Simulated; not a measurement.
All values below come from PBE (plane waves to 420 eV, PAW).

Host crystal: monolayer 1H MoS2, with a band gap (PBE, scalar-relativistic without spin-orbit coupling).

Electrostatic potential energy of an electron, averaged over planes parallel to the surface, in eV from the Fermi level, for Al on monolayer 1H MoS2, one in a 3x3 cell, started at the site 'bridge S-S (span 3.2 Å)':

(z (Å), V (eV)): (5.34, 4.26); (5.62, 4.26); (5.91, 4.26); (6.19, 4.26); (6.47, 4.25); (6.75, 4.25); (7.03, 4.24); (7.31, 4.23); (7.59, 4.19); (7.88, 4.09); (8.16, 3.86); (8.44, 3.30); (8.72, 1.93); (9.00, -1.55); (9.28, -6.41); (9.56, -8.83); (9.84, -9.42); (10.12, -8.75); (10.41, -7.96); (10.69, -11.80); (10.97, -17.46); (11.25, -19.95); (11.53, -17.62); (11.81, -12.04); (12.09, -8.07); (12.38, -8.83); (12.66, -9.58); (12.94, -9.10); (13.22, -6.91); (13.50, -2.30); (13.78, 0.89); (14.06, 1.90); (14.34, 2.28); (14.62, 2.44); (14.91, 2.54); (15.19, 2.75); (15.47, 3.12); (15.75, 3.38); (16.03, 3.51); (16.31, 3.58); (16.59, 3.62); (16.88, 3.64); (17.16, 3.65); (17.44, 3.65); (17.72, 3.65); (18.00, 3.65); (18.28, 3.65); (18.56, 3.65); (18.84, 3.65)

Set-up: 28 atoms; mesh 2x2x1; 0.01 eV smearing; dipole correction on; 1 atoms held, the rest relaxed; no symmetry held; spin-polarised, no spin-orbit, no U, no dispersion correction. The slab shows no gap over 0.04 eV on its mesh. The starting moment vanished. At the end it is bonded to 3 S. In PBE it is, or lies within 0.03 eV of, the lowest of the starts that converged.

Task: The surface cell has an area of 79.05 Å². What dipole along the normal does the step between the two vacuum levels imply?

Result: the top vacuum level lies 0.60 eV below the bottom one; p = −ε₀ A ΔV (ε₀ = 0.005526 e/(V·Å)) gives 0.26 e·Å a cell.
